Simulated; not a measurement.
Ni2Si (1 0 0) on silicon (1 1 1) (film strained to the substrate, faces as cut)

A periodic stack without vacuum, Ni2Si (1 0 0) on silicon (1 1 1) (film strained to the substrate, faces as cut): substrate slab Si20, film Si8Ni14, surface cells [[-1, 2], [-1, 0]] and [[0, 1], [-1, 0]], film strained by -5.3 and +3.7 %, faces Si/Si and NiSi/NiSi as cut (like faces can put a slab off its formula).

The start was prepared with a machine-learned potential, and the result is one local minimum, with the in-plane cell held and forces under 0.04 eV/Å; the film can end far from its bulk form.

Computed with PBE (plane waves to 420 eV, PAW). No spin–orbit coupling; the runs are not spin-polarised; PBE gaps are too small against experiment. Its k-point mesh 4×7×1, Fermi–Dirac width 0.05 eV.

```
Item                                                                                       Result
--------------------------------------------------------------------------------  ---------------
interface area                                                                            25.9 Å²
period                                                                                    26.33 Å
gaps between the outermost planes at the two interfaces                           1.54 and 1.08 Å
Ni–Si contacts across the interfaces within 1.22 times the sum of covalent radii   7, mean 2.41 Å
Si–Si contacts across the interfaces within 1.22 times the sum of covalent radii   4, mean 2.38 Å
```

```yaml
crystal:
  lattice:
    - [6.69938, -0.00027, 0.00342]
    - [0.00006, 3.86721, 0.07538]
    - [0.28540, -1.23891, 26.31067]
  atoms:
    - { symbol: Si, position: [0.71596, 0.22131, 0.03104] }
    - { symbol: Si, position: [0.03078, 0.48406, 0.02237] }
    - { symbol: Si, position: [0.62336, 0.19297, 0.11655] }
    - { symbol: Si, position: [0.11141, 0.66945, 0.10810] }
    - { symbol: Si, position: [0.27991, 0.17781, 0.13794] }
    - { symbol: Si, position: [0.78809, 0.69605, 0.14620] }
    - { symbol: Si, position: [0.28136, 0.19447, 0.22890] }
    - { symbol: Si, position: [0.78473, 0.70496, 0.23535] }
    - { symbol: Si, position: [0.95342, 0.20916, 0.26339] }
    - { symbol: Si, position: [0.44385, 0.70158, 0.26057] }
    - { symbol: Si, position: [0.94956, 0.22391, 0.35301] }
    - { symbol: Si, position: [0.43971, 0.72076, 0.35095] }
    - { symbol: Si, position: [0.61106, 0.22625, 0.37866] }
    - { symbol: Si, position: [0.10880, 0.72957, 0.38508] }
    - { symbol: Si, position: [0.61081, 0.24296, 0.46792] }
    - { symbol: Si, position: [0.10239, 0.74537, 0.47614] }
    - { symbol: Si, position: [0.28016, 0.24970, 0.49996] }
    - { symbol: Si, position: [0.76174, 0.74969, 0.50348] }
    - { symbol: Si, position: [0.38728, 0.26528, 0.58392] }
    - { symbol: Si, position: [0.62013, 0.76542, 0.58783] }
    - { symbol: Si, position: [0.79645, 0.78013, 0.66897] }
    - { symbol: Si, position: [0.59254, 0.29181, 0.74328] }
    - { symbol: Si, position: [0.25713, 0.27968, 0.66524] }
    - { symbol: Si, position: [0.08973, 0.79911, 0.77528] }
    - { symbol: Ni, position: [0.46785, 0.78503, 0.70717] }
    - { symbol: Ni, position: [0.91372, 0.28892, 0.71528] }
    - { symbol: Ni, position: [0.98303, 0.31037, 0.81812] }
    - { symbol: Ni, position: [0.40033, 0.80223, 0.80823] }
    - { symbol: Ni, position: [0.11675, 0.78418, 0.68913] }
    - { symbol: Ni, position: [0.26102, 0.29347, 0.75392] }
    - { symbol: Ni, position: [0.62624, 0.27589, 0.64613] }
    - { symbol: Ni, position: [0.75597, 0.79643, 0.76845] }
    - { symbol: Si, position: [0.78532, 0.79892, 0.85649] }
    - { symbol: Si, position: [0.52618, 0.24909, 0.95508] }
    - { symbol: Si, position: [0.29729, 0.32059, 0.85750] }
    - { symbol: Si, position: [0.02200, 0.91306, 0.95950] }
    - { symbol: Ni, position: [0.49642, 0.75134, 0.90292] }
    - { symbol: Ni, position: [0.83233, 0.29734, 0.90941] }
    - { symbol: Ni, position: [0.11874, 0.83524, 0.87675] }
    - { symbol: Ni, position: [0.19774, 0.38527, 0.94448] }
    - { symbol: Ni, position: [0.61631, 0.29551, 0.83066] }
    - { symbol: Ni, position: [0.71362, 0.73218, 0.98120] }
```
